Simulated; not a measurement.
## Hypothetical rock salt ZnS under a change: isotropic strain +1.44 %

Take ZnS in the rock salt structure (space group Fm-3m, No. 225; a = 5.0181 Å; a hypothetical phase, not in the database extracts checked; relaxed with 0.1 eV smearing) as the base.

Modification: the cell is scaled by 1.0144 in all directions; the atoms relax in the strained cell.

Computed with Kohn–Sham DFT with the PBEsol functional, run with PAW and 420 eV plane waves, scalar-relativistic without spin-orbit coupling. Γ-centred 20×20×20 mesh, Fermi–Dirac width 0.1 eV.

| quantity | base | changed | shift |
|---|---|---|---|
| volume per atom | 15.80 Å³ | 16.49 Å³ | +0.69 Å³ |
| shortest interatomic distance | 2.509 Å | 2.545 Å | +0.036 Å |
| energy relative to the base (free energy F) | 0 meV/atom | +8.6 meV/atom | +8.6 meV/atom |
| pressure | 0.0 GPa | -3.8 GPa | -3.85 GPa |
| band gap | zero | zero | – |

Final structure:

```
ZnS
1.0
    0.00000     2.54520     2.54520
    2.54520     0.00000     2.54520
    2.54520     2.54520     0.00000
Zn S
1 1
Cartesian
  0.00000   0.00000   0.00000
  2.54520   2.54520   2.54520
```

Whether these cells are dynamically stable was not tested. The base started in Pnma and relaxed to Fm-3m at this level. All final runs are without spin polarisation. The zero or small gap of ZnS can change with the level of theory.
